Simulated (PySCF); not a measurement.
PySCF 2.14.0, CCSD (frozen core)/cc-pvdz: B(F)(NMe2)(SeH) (CN(C)B(F)[SeH]), 13 atoms. The geometry is a generated start, not checked to be a minimum at this level.

* **task**: ccsd
* **basis**: cc-pvdz
* **two-electron scheme**: exact four-centre integrals
* **frozen core**: true
* **mf.init_guess**: minao (default)
* **mf.DIIS**: CDIIS (default)
* **mf.diis_space**: 8 (default)
* **mf.conv_tol**: 1e-09 (default)
* **basis functions (reference run)**: 132

On 4 threads, 1 BLAS thread. Build: conda-forge: OpenMP (GNU), OpenBLAS with its own threads, libcint, Libxc. Single runs; times are not shown.

Values of mol.max_memory tried: 8000 MB, 4000 MB, 2000 MB, 1000 MB, 500 MB, 300 MB, 200 MB.

Problem. Which of these memory settings still run, and by which path?

Solution. It runs down to 200 MB, the lowest tried, with the same result. At 8000 MB: SCF integrals in memory, transformation in memory. From 2000 MB down: SCF integrals in memory, transformation through a file. From 300 MB down: direct SCF, transformation through a file.

| mol.max_memory | path | peak memory |
|---|---|---|
| 8000 MB | SCF integrals in memory, transformation in memory | 1.4 GiB |
| 4000 MB | SCF integrals in memory, transformation in memory | 1.4 GiB |
| 2000 MB | SCF integrals in memory, transformation through a file | 1.8 GiB |
| 1000 MB | SCF integrals in memory, transformation through a file | 1.8 GiB |
| 500 MB | SCF integrals in memory, transformation through a file | 1.8 GiB |
| 300 MB | direct SCF, transformation through a file | 1.5 GiB |
| 200 MB | direct SCF, transformation through a file | 1.5 GiB |

Peak memory is the kernel's count for the largest process, libraries included and scratch files not. The peak passes the setting at 1000 MB, 500 MB, 300 MB, 200 MB: it is no hard cap.
